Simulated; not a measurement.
# Pressure series in Al4W

Consider Al4W (space group Cm, No. 8; a = 5.243 Å, b = 17.686 Å, c = 5.202 Å, α = γ = 90.00°, β = 99.94°; a cell from a computed database, its experimental status unchecked).

Cell and atoms are relaxed at each pressure.

Computed with Kohn–Sham DFT with the PBEsol functional, run with PAW and 420 eV plane waves, scalar-relativistic without spin-orbit coupling.

Two rows of this table had their results exchanged by mistake.

```json
[
 {"pressure": "pressure −2 GPa", "volume per atom (Å³)": "16.10", "shortest distance (Å)": "2.550", "band gap": "zero"},
 {"pressure": "pressure −1 GPa", "volume per atom (Å³)": "15.97", "shortest distance (Å)": "2.545", "band gap": "zero"},
 {"pressure": "pressure 0.3 GPa", "volume per atom (Å³)": "15.80", "shortest distance (Å)": "2.539", "band gap": "zero"},
 {"pressure": "pressure 0.7 GPa", "volume per atom (Å³)": "15.48", "shortest distance (Å)": "2.528", "band gap": "zero"},
 {"pressure": "pressure 1.5 GPa", "volume per atom (Å³)": "15.65", "shortest distance (Å)": "2.534", "band gap": "zero"},
 {"pressure": "pressure 3 GPa", "volume per atom (Å³)": "15.75", "shortest distance (Å)": "2.538", "band gap": "zero"},
 {"pressure": "pressure 5 GPa", "volume per atom (Å³)": "15.25", "shortest distance (Å)": "2.521", "band gap": "zero"},
 {"pressure": "pressure 7.5 GPa", "volume per atom (Å³)": "15.00", "shortest distance (Å)": "2.512", "band gap": "zero"},
 {"pressure": "pressure 10 GPa", "volume per atom (Å³)": "14.76", "shortest distance (Å)": "2.504", "band gap": "zero"}
]
```

Problem. Which two?

Solution. The rows for pressure 0.7 GPa and pressure 3 GPa: the volume has to fall steadily with pressure, so 15.75 Å³ belongs to pressure 0.7 GPa and 15.48 Å³ to pressure 3 GPa.

Load acts through the strain it causes; cell and atoms are relaxed under it. No phonon test of stability was made. Competing high-pressure phases were not computed. All final runs are without spin polarisation.
